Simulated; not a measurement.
# Effect of uniaxial strain ε_xx = −1.43 % on Ag

Base system: Ag in the fcc (Cu type) structure (space group Fm-3m, No. 225; a = 4.149 Å; relaxed with 0.1 eV smearing). Axes: x, y, z lie along the cube axes.

It is then changed as follows: the cell is compressed by 1.43 % along x with no lateral relaxation, atoms relaxed at fixed cell.

The values are results of DFT with PBE, PAW potentials and a 420 eV plane-wave cutoff, without spin-orbit coupling, earlier PAW set, not measurements. Γ-centred 27×27×27 mesh, Fermi–Dirac width 0.1 eV.

| quantity | base | changed | shift |
|---|---|---|---|
| volume per atom | 17.85 Å³ | 17.60 Å³ | -0.255 Å³ |
| space group | Fm-3m (No. 225) | I4/mmm (No. 139) | – |
| shortest interatomic distance | 2.934 Å | 2.913 Å | -0.021 Å |
| energy relative to the base (free energy F) | 0 meV/atom | +1.3 meV/atom | +1.3 meV/atom |
| pressure (mean of the normal stresses, compression positive) | 0.0 GPa | 1.4 GPa | +1.4 GPa |
| band gap | zero | zero | – |
| stress (xx, yy, zz, yz, xz, xy; compression positive) | – | (1.6, 1.2, 1.2, 0.0, 0.0, 0.0) GPa | – |

Final structure:

```
CELL_PARAMETERS angstrom
      0.00000     2.07447     2.07447
      2.04480     0.00000     2.07447
      2.04480     2.07447     0.00000
ATOMIC_POSITIONS crystal
  Ag 0.00000 0.00000 0.00000
```

Whether these cells are dynamically stable was not tested.
